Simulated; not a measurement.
Start of a relaxation of hcp Ti (0 0 1) on diamond (1 1 1) (film strained to the substrate, faces as cut), prepared with a machine-learned potential:

```yaml
crystal:
  lattice:
    - [5.05093, 0.00000, -0.00155]
    - [2.52547, 4.37424, -0.00594]
    - [0.09786, -0.21065, 23.69798]
  atoms:
    - { symbol: C, position: [0.95514, 0.58076, 0.06017] }
    - { symbol: C, position: [0.45560, 0.57926, 0.06025] }
    - { symbol: C, position: [0.95367, 0.08127, 0.06026] }
    - { symbol: C, position: [0.45527, 0.08055, 0.05985] }
    - { symbol: C, position: [0.28820, 0.91209, 0.04079] }
    - { symbol: C, position: [0.78900, 0.91293, 0.03942] }
    - { symbol: C, position: [0.28927, 0.41238, 0.03952] }
    - { symbol: C, position: [0.78948, 0.41308, 0.03981] }
    - { symbol: C, position: [0.61765, 0.25253, 0.14814] }
    - { symbol: C, position: [0.11767, 0.25268, 0.14800] }
    - { symbol: C, position: [0.61780, 0.75256, 0.14801] }
    - { symbol: C, position: [0.11751, 0.75246, 0.14805] }
    - { symbol: C, position: [0.95190, 0.58462, 0.12633] }
    - { symbol: C, position: [0.45200, 0.58443, 0.12647] }
    - { symbol: C, position: [0.95173, 0.08471, 0.12647] }
    - { symbol: C, position: [0.45216, 0.08477, 0.12629] }
    - { symbol: C, position: [0.28055, 0.92442, 0.23522] }
    - { symbol: C, position: [0.78055, 0.92441, 0.23525] }
    - { symbol: C, position: [0.28054, 0.42441, 0.23525] }
    - { symbol: C, position: [0.78058, 0.42443, 0.23523] }
    - { symbol: C, position: [0.61483, 0.25653, 0.21351] }
    - { symbol: C, position: [0.11489, 0.25653, 0.21345] }
    - { symbol: C, position: [0.61482, 0.75659, 0.21346] }
    - { symbol: C, position: [0.11481, 0.75653, 0.21347] }
    - { symbol: C, position: [0.94332, 0.59603, 0.32228] }
    - { symbol: C, position: [0.44333, 0.59603, 0.32227] }
    - { symbol: C, position: [0.94332, 0.09606, 0.32230] }
    - { symbol: C, position: [0.44331, 0.09604, 0.32229] }
    - { symbol: C, position: [0.27762, 0.92817, 0.30050] }
    - { symbol: C, position: [0.77762, 0.92817, 0.30052] }
    - { symbol: C, position: [0.27762, 0.42815, 0.30051] }
    - { symbol: C, position: [0.77764, 0.42815, 0.30050] }
    - { symbol: C, position: [0.60589, 0.26761, 0.40935] }
    - { symbol: C, position: [0.10601, 0.26761, 0.40933] }
    - { symbol: C, position: [0.60600, 0.76752, 0.40930] }
    - { symbol: C, position: [0.10601, 0.76747, 0.40930] }
    - { symbol: C, position: [0.94034, 0.59964, 0.38753] }
    - { symbol: C, position: [0.44033, 0.59963, 0.38754] }
    - { symbol: C, position: [0.94031, 0.09968, 0.38757] }
    - { symbol: C, position: [0.44032, 0.09967, 0.38756] }
    - { symbol: C, position: [0.26855, 0.93892, 0.49626] }
    - { symbol: C, position: [0.76857, 0.93883, 0.49629] }
    - { symbol: C, position: [0.26822, 0.43928, 0.49658] }
    - { symbol: C, position: [0.76854, 0.43910, 0.49640] }
    - { symbol: C, position: [0.60274, 0.27131, 0.47480] }
    - { symbol: C, position: [0.10279, 0.27131, 0.47477] }
    - { symbol: C, position: [0.60301, 0.77091, 0.47470] }
    - { symbol: C, position: [0.10292, 0.77097, 0.47468] }
    - { symbol: C, position: [0.93020, 0.61138, 0.58334] }
    - { symbol: C, position: [0.42981, 0.61148, 0.58305] }
    - { symbol: C, position: [0.93008, 0.11176, 0.58245] }
    - { symbol: C, position: [0.43128, 0.10955, 0.58228] }
    - { symbol: C, position: [0.26426, 0.94281, 0.56241] }
    - { symbol: C, position: [0.76573, 0.94261, 0.56240] }
    - { symbol: C, position: [0.26398, 0.44415, 0.56308] }
    - { symbol: C, position: [0.76443, 0.44411, 0.56263] }
    - { symbol: Ti, position: [0.03532, 0.87850, 0.65845] }
    - { symbol: Ti, position: [0.69764, 0.55903, 0.65578] }
    - { symbol: Ti, position: [0.36030, 0.22615, 0.66561] }
    - { symbol: Ti, position: [0.69427, 0.23766, 0.75978] }
    - { symbol: Ti, position: [0.35293, 0.89417, 0.76112] }
    - { symbol: Ti, position: [0.00804, 0.57873, 0.76065] }
    - { symbol: Ti, position: [0.00184, 0.92008, 0.86312] }
    - { symbol: Ti, position: [0.68725, 0.57751, 0.86325] }
    - { symbol: Ti, position: [0.34284, 0.26476, 0.86074] }
    - { symbol: Ti, position: [0.66921, 0.27221, 0.96491] }
    - { symbol: Ti, position: [0.34251, 0.94494, 0.95680] }
    - { symbol: Ti, position: [0.00586, 0.60944, 0.96727] }
```

Calculation: PBE (plane waves to 420 eV, PAW). Spin–orbit coupling is left out; the runs are not spin-polarised. Its k-point mesh 6×6×1, Fermi–Dirac width 0.05 eV.

Held fixed: cell quantities a, b, gamma; free forces relaxed under 0.04 eV/Å.

Question: What does it relax into, and how much energy is released?

Answer: The energy falls by 0.975 eV, and the end has space group P1.

```yaml
crystal:
  lattice:
    - [5.05093, 0.00005, 0.00618]
    - [2.52548, 4.37402, -0.04330]
    - [0.13414, -0.43402, 23.67453]
  atoms:
    - { symbol: C, position: [0.97081, 0.56159, 0.05907] }
    - { symbol: C, position: [0.47098, 0.55981, 0.05988] }
    - { symbol: C, position: [0.97012, 0.06061, 0.05977] }
    - { symbol: C, position: [0.46787, 0.05862, 0.06057] }
    - { symbol: C, position: [0.30373, 0.88742, 0.04099] }
    - { symbol: C, position: [0.80028, 0.89522, 0.03838] }
    - { symbol: C, position: [0.30923, 0.38623, 0.03866] }
    - { symbol: C, position: [0.80943, 0.39247, 0.03909] }
    - { symbol: C, position: [0.62648, 0.24012, 0.14819] }
    - { symbol: C, position: [0.12631, 0.24085, 0.14763] }
    - { symbol: C, position: [0.62699, 0.74020, 0.14767] }
    - { symbol: C, position: [0.12715, 0.74079, 0.14761] }
    - { symbol: C, position: [0.96315, 0.57160, 0.12616] }
    - { symbol: C, position: [0.46374, 0.56847, 0.12649] }
    - { symbol: C, position: [0.96073, 0.07139, 0.12644] }
    - { symbol: C, position: [0.46223, 0.07052, 0.12665] }
    - { symbol: C, position: [0.28380, 0.92096, 0.23494] }
    - { symbol: C, position: [0.78381, 0.92073, 0.23511] }
    - { symbol: C, position: [0.28359, 0.42098, 0.23510] }
    - { symbol: C, position: [0.78368, 0.42086, 0.23512] }
    - { symbol: C, position: [0.61939, 0.25070, 0.21357] }
    - { symbol: C, position: [0.11899, 0.25136, 0.21334] }
    - { symbol: C, position: [0.61995, 0.75039, 0.21336] }
    - { symbol: C, position: [0.11950, 0.75079, 0.21336] }
    - { symbol: C, position: [0.94064, 0.60119, 0.32226] }
    - { symbol: C, position: [0.44087, 0.60125, 0.32220] }
    - { symbol: C, position: [0.94076, 0.10129, 0.32218] }
    - { symbol: C, position: [0.44070, 0.10133, 0.32227] }
    - { symbol: C, position: [0.27654, 0.93124, 0.30047] }
    - { symbol: C, position: [0.77653, 0.93104, 0.30055] }
    - { symbol: C, position: [0.27633, 0.43127, 0.30055] }
    - { symbol: C, position: [0.77653, 0.43119, 0.30050] }
    - { symbol: C, position: [0.59817, 0.28177, 0.40938] }
    - { symbol: C, position: [0.09721, 0.28177, 0.40940] }
    - { symbol: C, position: [0.59779, 0.78167, 0.40940] }
    - { symbol: C, position: [0.09792, 0.78149, 0.40918] }
    - { symbol: C, position: [0.93340, 0.61156, 0.38766] }
    - { symbol: C, position: [0.43365, 0.61160, 0.38763] }
    - { symbol: C, position: [0.93357, 0.11151, 0.38760] }
    - { symbol: C, position: [0.43341, 0.11172, 0.38780] }
    - { symbol: C, position: [0.25386, 0.96141, 0.49627] }
    - { symbol: C, position: [0.75680, 0.96142, 0.49625] }
    - { symbol: C, position: [0.25474, 0.46204, 0.49613] }
    - { symbol: C, position: [0.75372, 0.46376, 0.49660] }
    - { symbol: C, position: [0.59073, 0.29208, 0.47507] }
    - { symbol: C, position: [0.09012, 0.29209, 0.47510] }
    - { symbol: C, position: [0.59020, 0.79276, 0.47514] }
    - { symbol: C, position: [0.09096, 0.79143, 0.47454] }
    - { symbol: C, position: [0.91501, 0.64274, 0.58413] }
    - { symbol: C, position: [0.40674, 0.64303, 0.58429] }
    - { symbol: C, position: [0.90989, 0.14796, 0.58379] }
    - { symbol: C, position: [0.41494, 0.13817, 0.58172] }
    - { symbol: C, position: [0.24695, 0.97356, 0.56283] }
    - { symbol: C, position: [0.74772, 0.97340, 0.56282] }
    - { symbol: C, position: [0.24880, 0.46961, 0.56226] }
    - { symbol: C, position: [0.74588, 0.47513, 0.56374] }
    - { symbol: Ti, position: [0.04007, 0.86775, 0.66210] }
    - { symbol: Ti, position: [0.71251, 0.52954, 0.66179] }
    - { symbol: Ti, position: [0.35235, 0.23051, 0.66964] }
    - { symbol: Ti, position: [0.72148, 0.21614, 0.76007] }
    - { symbol: Ti, position: [0.36487, 0.86186, 0.76098] }
    - { symbol: Ti, position: [0.01024, 0.57579, 0.76156] }
    - { symbol: Ti, position: [0.00437, 0.89593, 0.86529] }
    - { symbol: Ti, position: [0.69972, 0.54535, 0.86292] }
    - { symbol: Ti, position: [0.35691, 0.24242, 0.85854] }
    - { symbol: Ti, position: [0.66340, 0.25056, 0.96054] }
    - { symbol: Ti, position: [0.35521, 0.93436, 0.95366] }
    - { symbol: Ti, position: [0.00360, 0.56591, 0.96095] }
```
